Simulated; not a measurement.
# Element substitutions in CuI

Take CuI in the zinc blende structure (space group F-43m, No. 216; a = 5.9393 Å) as the base.

Each row replaces one element on all its sites; cell and atoms are relaxed.

Levels (PAW): PBEsol (420 eV, without spin-orbit coupling); r2SCAN (500 eV, spin-orbit coupling left out).

Band gaps by level, all at the geometries relaxed with PBEsol:

| case | PBEsol | r2SCAN |
|---|---|---|
| base | 1.17 eV | 1.80 eV |
| I → Sb | zero | zero |
| Cu → B | zero | 0.15 eV |
| I → Te | zero | zero |

Single points use the geometry relaxed with PBEsol. Spin-orbit coupling, missing from the scalar runs, can matter with I. No phonon test of stability was made. As relaxed here, CuSb, BI and CuTe are hypothetical phases, not in the database extracts checked. The final runs are not spin-polarised. An odd electron count without spin: CuTe. A zero or small gap of BI can be the functional's error rather than a property of the material.
